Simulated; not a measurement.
Base system: BaZrO$_{3}$ in the cubic perovskite structure (space group Pm-3m, No. 221).

```
BaZrO3
1.0
    4.22716     0.00000     0.00000
    0.00000     4.22716     0.00000
    0.00000     0.00000     4.22716
Ba Zr O
1 1 3
Cartesian
  0.00000   0.00000   0.00000
  2.11358   2.11358   2.11358
  2.11358   0.00000   2.11358
  0.00000   2.11358   2.11358
  2.11358   2.11358   0.00000
```

Cartesian axes are those of the cell as printed.

Computed with PBE/PAW, without spin-orbit coupling.

Strains are applied to the cell and any free atomic positions relax; under biaxial strain the out-of-plane vector relaxes too.

One change was made to it. Results:

The band gap falls by 0.11 eV to 3.07 eV; the smallest direct gap falls by 0.168 eV (3.40 eV → 3.24 eV); the energy grows by 18 meV/atom; the shortest interatomic distance drops by 0.0211 Å (2.114 Å → 2.092 Å).

Problem. Which change produced these results?
(A) biaxial strain −0.50 %, plane normal [111], relaxed out of plane
(B) biaxial strain −2.00 %, plane normal [111], relaxed out of plane
(C) biaxial strain −1.50 %, plane normal [111], relaxed out of plane
(D) biaxial strain −2.50 %, plane normal [111], relaxed out of plane

Solution. D, biaxial strain −2.50 %, plane normal [111], relaxed out of plane. For comparison, the energy relative to the base in the other runs: biaxial strain −1.50 %, plane normal [111], relaxed out of plane gives +6.2 meV/atom; biaxial strain −0.50 %, plane normal [111], relaxed out of plane gives +0.7 meV/atom; biaxial strain −2.00 %, plane normal [111], relaxed out of plane gives +11 meV/atom.

No phonon test of stability was made.
